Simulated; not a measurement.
The parent structure is KNbO3 (space group P4mm, No. 99; a = 3.9753 Å, c = 4.1075 Å).

The values are results of r2SCAN/PAW, no SOC, not measurements.

For the base:

The smallest direct gap comes out as 2.90 eV and the band gap is 2.00 eV.

Now apply this change: an isotropic linear strain of −0.28 %, atoms relaxed at fixed cell.

Question: Estimate the effect on the smallest direct gap and band gap.

Answer: The smallest direct gap goes up by 0.02 eV, from 2.90 eV to 2.92 eV; the band gap goes up by 0.02 eV (2.00 eV → 2.02 eV).

Whether these cells are dynamically stable was not tested. This is not the structure that KNbO3 has at room temperature and ambient pressure.
